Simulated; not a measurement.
```
CELL_PARAMETERS angstrom
     22.00000     0.00000     0.00000
      0.00000    22.00000     0.00000
      0.00000     0.00000     2.46548
ATOMIC_POSITIONS crystal
  C  0.58923 0.53270 0.50000
  C  0.57266 0.56143 0.00000
  C  0.51603 0.59414 0.00000
  C  0.48285 0.59418 0.50000
  C  0.42617 0.56147 0.50000
  C  0.40956 0.53272 0.00000
  C  0.40956 0.46728 0.00000
  C  0.42617 0.43853 0.50000
  C  0.48285 0.40582 0.50000
  C  0.51603 0.40586 0.00000
  C  0.57266 0.43857 0.00000
  C  0.58923 0.46730 0.50000
  C  0.74634 0.53239 0.50000
  C  0.74001 0.56428 0.00000
  C  0.71523 0.62414 0.00000
  C  0.69715 0.65116 0.50000
  C  0.65134 0.69697 0.50000
  C  0.62434 0.71508 0.00000
  C  0.56452 0.73993 0.00000
  C  0.53264 0.74626 0.50000
  C  0.46786 0.74599 0.50000
  C  0.43599 0.73955 0.00000
  C  0.37612 0.71485 0.00000
  C  0.34899 0.69694 0.50000
  C  0.30294 0.65138 0.50000
  C  0.28492 0.62435 0.00000
  C  0.26062 0.56431 0.00000
  C  0.25448 0.53238 0.50000
  C  0.25448 0.46762 0.50000
  C  0.26062 0.43569 0.00000
  C  0.28492 0.37565 0.00000
  C  0.30294 0.34862 0.50000
  C  0.34899 0.30306 0.50000
  C  0.37612 0.28515 0.00000
  C  0.43599 0.26045 0.00000
  C  0.46786 0.25401 0.50000
  C  0.53264 0.25374 0.50000
  C  0.56452 0.26007 0.00000
  C  0.62434 0.28492 0.00000
  C  0.65134 0.30303 0.50000
  C  0.69715 0.34884 0.50000
  C  0.71523 0.37586 0.00000
  C  0.74001 0.43572 0.00000
  C  0.74634 0.46761 0.50000
```

Computed with PBE+D3(BJ) (plane waves to 420 eV, PAW). Mesh 1×1×30. No spin polarisation. Isolated but for its images some 11 Å away. A model structure. Only distortions within the start's symmetry and period were free.

Question: Say what this body is, and give its properties.

Answer: Double-walled tube, (3,3) carbon inside (8,8) carbon. An idealised model. Both parts are armchair tubes, whose natural periods are nearly equal, so sharing one period strains them very little.
- largest distance between nuclei across the axis = 10.93 Å
- interaction energy of the frozen inner and outer parts = -0.403 eV/Å
- PBE gap = none (under 0.01 eV)
- work function (PBE) = 4.28 eV
